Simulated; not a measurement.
The reference is a 16-atom supercell of AlAs in the zinc blende structure (space group F-43m, No. 216; a = 5.678 Å) at its relaxed geometry.

The values are results of Kohn–Sham DFT with the r2SCAN functional, run with PAW and 500 eV plane waves, no spin-orbit coupling, not measurements.

Base values:

| Item | Result |
|---|---|
| Mean distance from the defect site to its nearest host atoms | 246 pm |
| Pressure | 0.0 GPa |

The change: a neutral Al on a As site (antisite), atoms relaxed at fixed cell, starting from a slightly rattled geometry.

**Question.** What happens to the largest displacement of a host atom from its site in the perfect cell, mean distance from the defect site to its nearest host atoms and pressure?

**Answer.** The largest displacement of a host atom from its site in the perfect cell amounts to 0.07 Å; the mean distance from the defect site to its nearest host atoms rises by 7 pm, from 246 pm to 253 pm; the pressure goes from zero to 1.8 GPa.

Other magnetic orders, which the real material may have, were not ruled out. The cell is small, so the values are those of an ordered compound at a high defect concentration; dilute-limit values will differ. A case with no gap was solved on a k-mesh chosen for an insulator, which is coarse for it. The defect cell is spin-polarised and ends with 0.3 μB, a fractional moment that hangs on the mesh and smearing.
